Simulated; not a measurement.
# What uniaxial strain ε_zz = −3.00 % does to HgSe

Start from HgSe in the zinc blende structure (space group F-43m, No. 216; a = 6.260 Å). Axes: x, y, z lie along the cube axes.

Modification: the cell is compressed by 3.00 % along z with no lateral relaxation, atoms relaxed at fixed cell.

The values are results of PBE (PAW; 420 eV plane waves; no spin-orbit coupling), not measurements. Settings: 13×13×13 k-points, 0.05 eV Fermi–Dirac smearing.

Volume per atom: 29.74 Å³ (base 30.66 Å³)
Space group: I-4m2 (No. 119) (base F-43m (No. 216))
Shortest interatomic distance: 2.684 Å (base 2.711 Å)
Energy relative to the base (free energy F): +4.6 meV/atom
Pressure (mean of the normal stresses, compression positive): 1.4 GPa (base 0.0 GPa)
Band gap: zero (base zero)
Valley order (the lowest conduction-band minima on the path, energy above the VBM, named in the base's zone): Γ 0.04 eV; L along [1-11] 1.09 eV
Stress (xx, yy, zz, yz, xz, xy; compression positive): (1.3, 1.3, 1.6, 0.0, 0.0, 0.0) GPa (rough)

Final structure:

```
CELL_PARAMETERS angstrom
      0.00000     3.12999     3.03609
      3.12999     0.00000     3.03609
      3.12999     3.12999     0.00000
ATOMIC_POSITIONS crystal
  Hg 0.00000 0.00000 0.00000
  Se 0.75000 0.75000 0.75000
```

Cost of the whole job for the changed cell (relaxation, final SCF and bands): very roughly 40 core-seconds.

Without a gap, meshes like the base's 13×13×13 leave anisotropic stresses uncertain by several tenths of a GPa, and small strain energies with them. Spin-orbit coupling, missing from the scalar runs, can matter with Hg. Whether these cells are dynamically stable was not tested. All final runs are without spin polarisation. Gaps under 0.05 eV, about the width of the smearing, are given as zero. A zero or small gap of HgSe can be the functional's error rather than a property of the material.
